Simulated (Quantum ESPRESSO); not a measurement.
**Convergence test for SnIr3 (P6_3/mmc, 8 atoms in the cell)**

```cif
data_Ir6Sn2
_chemical_formula_sum 'Sn2 Ir6'
_space_group_name_H-M_alt 'P 1'
_space_group_IT_number 1
_cell_length_a 5.68603
_cell_length_b 5.68603
_cell_length_c 4.53794
_cell_angle_alpha 90.000
_cell_angle_beta 90.000
_cell_angle_gamma 120.000
loop_
_space_group_symop_operation_xyz
  'x, y, z'
loop_
_atom_site_label
_atom_site_type_symbol
_atom_site_fract_x
_atom_site_fract_y
_atom_site_fract_z
_atom_site_occupancy
Sn1 Sn 0.66667 0.33333 0.25000 1
Sn2 Sn 0.33333 0.66667 0.75000 1
Ir1 Ir 0.32559 0.16279 0.75000 1
Ir2 Ir 0.67441 0.83720 0.25000 1
Ir3 Ir 0.16279 0.32559 0.25000 1
Ir4 Ir 0.83720 0.67441 0.75000 1
Ir5 Ir 0.83720 0.16279 0.75000 1
Ir6 Ir 0.16279 0.83720 0.25000 1
```

Method: PBEsol, GBRV 1.5 ultrasoft (PBESOL) pseudopotentials (plane waves; Quantum ESPRESSO).

The starting cell comes from a database of computed structures (which also holds hypothetical and non-ambient phases and stackings), without a prior relaxation at this level. Spin polarisation is off. In the base run, with a pressure of about -10 GPa the cell is away from its equilibrium volume at this level. Without a gap this mesh is coarse (it stands for a supercell whose shortest vector is 18 Å).

Held fixed: occupations = smearing; smearing = cold; degauss = 0.0073499 Ry; potentials = {Sn: sn_pbesol_v1.4.uspp.F.UPF, Ir: ir_pbesol_v1.2.uspp.F.UPF}; K_POINTS = automatic 4 4 4 0 0 0; conv_thr = 1e-11 Ry; mixing_beta = 0.3. Moved along with it: ecutrho.

ΔF is the free energy per atom less that of the last row (80 Ry).

The series runs over ecutwfc = 16 Ry; 20 Ry; 24 Ry; 28 Ry; 32 Ry; 36 Ry; 40 Ry; 46 Ry; 52 Ry; 60 Ry; 70 Ry; 80 Ry.

### Question
From which setting on does the largest force stay within 0.02 eV/Å of the last one?

### Answer
From ecutwfc = 28 Ry on; the one before it is off by 0.041 eV/Å. The value it settles on is 0.153 eV/Å at this level of theory and with the other settings as held.

### Question
From which setting on does the energy stay within 10 meV/atom of the last one?

### Answer
From ecutwfc = 70 Ry on; the one before it is off by 14 meV/atom. Only the last setting checks this, so the series should go further.

| ecutwfc | ΔF (meV/atom) | pressure (GPa) | largest force (eV/Å) | plane waves | iterations |
|---|---|---|---|---|---|
| 16 Ry | 8854.7 | -381.52 | 0.448 | 950 | 15 |
| 20 Ry | 1895.3 | -97.32 | 0.142 | 1315 | 14 |
| 24 Ry | 628.2 | -31.70 | 0.194 | 1730 | 14 |
| 28 Ry | 299.8 | -17.93 | 0.159 | 2166 | 14 |
| 32 Ry | 159.8 | -14.05 | 0.160 | 2643 | 14 |
| 36 Ry | 97.0 | -11.18 | 0.158 | 3148 | 14 |
| 40 Ry | 74.9 | -9.74 | 0.152 | 3702 | 14 |
| 46 Ry | 59.2 | -9.91 | 0.153 | 4554 | 14 |
| 52 Ry | 37.1 | -10.25 | 0.153 | 5468 | 14 |
| 60 Ry | 14.4 | -9.59 | 0.151 | 6740 | 14 |
| 70 Ry | 6.3 | -9.14 | 0.153 | 8513 | 14 |
| 80 Ry | 0.00 | -9.33 | 0.153 | 10405 | 14 |
